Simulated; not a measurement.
TiCu (P4/nmm), PBEsol, DFPT electron-phonon coupling, linearised Boltzmann equation run with an electronic-structure code. Phonon-limited resistivity 15.3 μΩ·cm at 300 K along x (a = (3.08, 0.00, 0.00) Å; b = (0.00, 3.08, 0.00) Å; c = (0.00, 0.00, 5.83) Å), 21.0 μΩ·cm at 400 K, current-weighted mean free path 6.5 nm.

### Question
What temperature coefficient of resistance follows, and how does it compare with 1/T?

### Answer
(ρ₄₀₀ − ρ₃₀₀)/(100 K × ρ₃₀₀) = 3.73×10⁻³ K⁻¹, against 1/T = 3.33×10⁻³ K⁻¹ for a resistivity proportional to T. It lies higher because phonons are still being populated at 300 K; impurities would add a constant and lower it.

### Question
What is the classical skin depth at 1 GHz (nonmagnetic, μ₀ = 1.257×10⁻⁶ H/m)?

### Answer
δ = √(ρ/(π f μ₀)) = 6230 nm.

### Question
Estimate the electronic thermal conductivity at 300 K by the Wiedemann-Franz law (L₀ = 2.44×10⁻⁸ W·Ω/K²).

### Answer
L₀T/ρ = 2.44×10⁻⁸ × 300/(15.3×10⁻⁸) = 47.8 W/(m·K). Inelastic scattering puts the true Lorenz number somewhat under L₀ near and below the Debye temperature.

A metal at this level (no band gap). Only scattering by harmonic phonons is included (no impurities, grain boundaries, electron-electron scattering or thermal expansion). Spin-orbit coupling is left out. Halving the electron mesh (28x28x16) moves the resistivity by up to 7 % at 300 K, the mean free path by up to 5 %. Smearing 0.20 eV; phonons on a 5x5x3 q mesh, which this run doesn't test.

Formula and space group known from diffraction (Crystallography Open Database), not checked to be the room-temperature form: TiCu (P4/nmm).
